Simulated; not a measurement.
```
CELL_PARAMETERS angstrom
      0.00818    -5.96110    -4.66507
     -5.16379     2.98546    -4.66225
      5.15875     2.97311    -4.66460
ATOMIC_POSITIONS crystal
  Li 0.76487 0.75840 0.28250
  Mg 0.77830 0.29555 0.77854
  Mg 0.29608 0.77675 0.78605
  Li 0.28689 0.30173 0.29102
  Li 0.28738 0.29573 0.77430
  Mg 0.29826 0.77158 0.28039
  Li 0.77139 0.30417 0.29467
  Mg 0.77489 0.77472 0.78417
  Ti 0.49806 0.49180 0.00955
  Nb 0.50382 0.00559 0.48648
  Ti 0.00053 0.50640 0.50020
  Nb 0.99692 0.99602 0.00424
  Nb 0.99847 0.00426 0.49428
  Nb 0.00250 0.49173 0.00329
  Ti 0.50265 0.00483 0.99745
  Ti 0.50073 0.49794 0.50442
  O  0.73951 0.04346 0.40740
  O  0.73286 0.53450 0.91308
  O  0.23000 0.02942 0.91101
  O  0.22708 0.54462 0.41652
  O  0.90985 0.73603 0.54449
  O  0.91164 0.23236 0.03774
  O  0.41049 0.72896 0.03333
  O  0.41594 0.23250 0.53675
  O  0.05244 0.90749 0.23504
  O  0.02947 0.41339 0.73344
  O  0.53873 0.91019 0.72954
  O  0.53406 0.42115 0.23443
  O  0.04267 0.23278 0.41647
  O  0.03873 0.73415 0.90474
  O  0.54495 0.22921 0.91570
  O  0.53155 0.73372 0.41537
  O  0.23277 0.90952 0.54341
  O  0.23459 0.41257 0.03927
  O  0.73597 0.90943 0.02909
  O  0.73101 0.41538 0.53886
  O  0.90496 0.04375 0.73252
  O  0.91660 0.53911 0.23299
  O  0.41485 0.02865 0.23252
  O  0.41433 0.53726 0.73157
```

These are PBE (plane waves to 420 eV, PAW) values and carry that method's errors. Spin–orbit coupling is left out; the runs are not spin-polarised; PBE gaps are too small against experiment. Its k-point mesh 3×3×3, Fermi–Dirac width 0.01 eV.

Q: Give the composition and order of this alloy cell, and its volume, bond lengths and gap.

A: A 40-atom cell of (Li,Mg)(Nb,Ti)O3 started in the LiNbO3 type structure, site fractions Li 0.500, Mg 0.500, Nb 0.500, Ti 0.500, short-range order 0.00 in the first shell of the mixed sites (0 is random, a negative value favours unlike neighbours), space group P1 at the end.
volume per atom: 10.76 Å³
Mg–O bonds: 2.129 Å on average, from 2.014 to 2.319 (24)
O–Ti bonds: 2.020 Å on average, from 1.781 to 2.239 (24)
Nb–O bonds: 2.023 Å on average, from 1.833 to 2.227 (24)
Li–O bonds: 2.155 Å on average, from 1.982 to 2.325 (22)
check of the structure type: not passed: over a tenth of the atoms count other neighbours than the ideal type within 1.2 times their shortest bond (scaled by covalent radii), so no mixing enthalpy is given
PBE gap over the mesh and listed points off it: 3.16 eV
